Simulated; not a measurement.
Cells marked so need not be the phases stable at ambient conditions, and some may be hypothetical.

No gap correction and no spin-orbit coupling; mid-gap values are interpolated between computed energies.

A. VBiO4 (I4_1/amd, not sure to be the ambient phase, 12 atoms a cell, 14.3 Å³ an atom), along the normal of (110)
B. PbI$_{2}$ (P-3m1, CdI2 type, 3 atoms a cell, 41.8 Å³ an atom), along the normal of (111)
C. TiO₂ (I4_1/amd, anatase, 6 atoms a cell, 11.5 Å³ an atom), along the normal of (100)

### Question
Rank these by mid-gap decay constant of the slowest evanescent state (lowest first), as r2SCAN gives it.

### Answer
B (0.21 1/Å), C (0.29 1/Å), A (0.46 1/Å)
